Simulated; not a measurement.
Start from YN in the rock salt structure (space group Fm-3m, No. 225; a = 4.856 Å). Axes: x, y, z lie along the cube axes.

Calculations: PBEsol, PAW, 420 eV (no spin-orbit coupling).

It is then changed as follows: an isotropic linear strain of +1.66 %, atoms relaxed at fixed cell.

Question: Predict the stress tensor and what it implies for the stiffness.

Answer: Stress of the strained cell less that of the base (GPa, compression positive):
```
  -7.62    0.00    0.00
   0.00   -7.62    0.00
   0.00    0.00   -7.62
```

Then B = −ΔP/(ΔV/V₀) with ΔV/V₀ = 0.0506 gives secant stiffness values (nonlinear terms included at this strain): B ≈ 151 GPa.

As a check, the harmonic strain energy −½ V₀ Δσ:ε is 17 meV/atom; the computed energy rise is 18 meV/atom.

No phonon test of stability was made. The base started in P3_121 and relaxed to Fm-3m at this level.
